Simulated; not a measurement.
Fermi-surface figures of metals: Ni (Fm-3m) under several functionals (unnamed code without spin-orbit coupling). The PBE cell:

```xyz
1
Lattice="0.0000 1.7592 1.7592 1.7592 0.0000 1.7592 1.7592 1.7592 0.0000" Properties=species:S:1:pos:R:3 pbc="T T T"
Ni     0.0000     0.0000     0.0000
```
Both runs started spin-polarised and ended ferromagnetic.

```csv
Functional,cell relaxed with,volume (Å³/atom),density of states at the Fermi level per atom,Drude plasma energy,root-mean-square Fermi velocity,resistivity times mean free path
PBE,PBE,10.89,1.67 states/eV,7.0 eV,3.5 ×10⁵ m/s,4.2 ×10⁻¹⁶ Ω·m²
r2SCAN,PBEsol,10.37,1.15 states/eV,7.9 eV,4.6 ×10⁵ m/s,4.4 ×10⁻¹⁶ Ω·m²
```

For the density of states at the Fermi level per atom, PBE gives 1.67 states/eV and r2SCAN 1.15 states/eV: PBE lies 46 % above.

Metals at this level; values at 300 K, both spins, means over directions. As a rough test of the mesh, the Fermi surface's area from every second k point differs by up to 3 %. The product of resistivity and mean free path takes one path for all states. Spin-orbit coupling is left out.

Ferromagnetic order is imposed in Ni (Fm-3m).
